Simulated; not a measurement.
PtS2: strain along the normal

PtS2 (1T layered, P-3m1, 17.264 Å³/atom at rest, c along z) under an equal strain ε in the (0001) plane with the normal axis free, as in a coherent film. PBE-D3(BJ) in a plane-wave DFT program (PAW, default set), 420 eV, 15×15×10 Γ-centred mesh, Fermi-Dirac smearing 0.05 eV; ions are relaxed within the symmetry of each cell. This level binds the layers too tightly: c at rest is 4.66 Å, well short of the real crystal's, and the gap of the real semiconductor is lost. The response below is that of this compressed cell.

Here s stands for strain and y for normal strain.

| strain (%) | normal strain (%) |
|---|---|
| -1.50 | 2.71 |
| -1.00 | 1.73 |
| -0.50 | 0.83 |
| 0.00 | 0.00 |
| 0.50 | -0.77 |
| 1.00 | -1.52 |
| 1.50 | -2.21 |
| 3.00 | ? |

Task: Using a straight line, estimate the missing y at s = 3.00 from the other rows, showing the fit.

Result: Means: s 0, y 0.110. About the means, the sum of products is -11.430 and the sum of squares of s is 7.0000; the slope is their ratio. Least squares gives y = 0.110 - 1.6329·s. Residuals (row less fit): 0.151, -0.013, -0.096, -0.110, -0.064, 0.003, 0.129; standard error 0.114 (degrees of freedom: 5). The slope, -1.63 ± 0.04, is the elastic response of the normal axis, −2C13/C33. At the withheld row, y = 0.110 - 1.6329 × 3.0 = -4.789%. The calculation gives -4.13%, 0.659% above the prediction (9.6 % of the range of y in the table with this row filled in). The row lies outside the fitted rows, so this is an extrapolation. From the scatter of the fitted rows alone, a prediction at this place has a standard error of 0.178%, so the miss is 3.7 times that.

One order more, fitted to all 13 runs of the series, follows each within 0.12, so the miss is the next term of a smooth law. This level leaves no gap over 0.05 eV at strain -0.50, 0.00, 0.50, 1.00, 1.50, 3.00, where the mesh may be coarse. Rows are the converged runs of the series near zero and its far end; series whose fitted rows scatter by over a few per cent of the range, as at a crossing or softening among them, aren't shown in this form. Most that stay on the fit to the last digits aren't either.
